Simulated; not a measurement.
## A short convergence ladder for ScCuS2 (P3m1, 4 atoms in the cell)

```yaml
crystal:
  lattice:
    - [3.74915, 0.00000, 0.00000]
    - [-1.87458, 3.24686, 0.00000]
    - [0.00000, 0.00000, 6.01304]
  atoms:
    - { symbol: Sc, position: [0.00000, 0.00000, 0.01065] }
    - { symbol: Cu, position: [0.33333, 0.66667, 0.40052] }
    - { symbol: S, position: [0.66667, 0.33333, 0.26227] }
    - { symbol: S, position: [0.33333, 0.66667, 0.77766] }
```

Base method: LDA (PW92), default PAW files made with PBE (plane waves).

Base settings: basis.ecutwfc = 420 eV; kpoints.mp_grid.grid = 8 8 4; hamiltonian.xc = lda; hamiltonian.pseudopotentials = {kind: paw} (the program's default PAW files); scf.occupations.method = fermi_dirac; scf.occupations.width = 0.02 eV.

**The width of Fermi-Dirac smearing**

The mesh stays at the base's, so the ladder's end is converged at best in this setting alone.

Only quantities that move along the ladder and can be compared are tabulated.

```csv
scf.occupations.width,free energy less the last step's (meV/atom),pressure (GPa),largest difference of a force vector from the last step's (eV/Å)
1 eV,-591.59,-0.59,0.568
0.5 eV,-79.17,-5.74,0.154
0.2 eV,-2.06,-6.93,0.019
0.1 eV,0.00,-6.96,0.000
```

Widest scf.occupations.width that holds the free energy within 5 meV/atom of the last step, with all finer ones: 0.2 eV; the step before is off by 79 meV/atom.

Widest scf.occupations.width that holds the pressure within 0.2 GPa of the last step, with all finer ones: 0.2 eV; the step before is off by 1.2 GPa.

Widest scf.occupations.width that holds the forces within 0.01 eV/Å: not settled: the last two steps still differ by 0.019 eV/Å, over half the tolerance, so the ladder does not show it.

On the base run: the starting cell comes from a database of computed structures (which also holds hypothetical and non-ambient phases and stackings), without a prior relaxation at this level. Its lattice was rescaled by up to half a per cent. One atom was moved a little off its site on purpose. In the base run, with a pressure of about -7 GPa the cell is away from its equilibrium volume at this level. The program's pressure includes its estimate of the finite-basis (Pulay) stress.

Keys are those of the program.
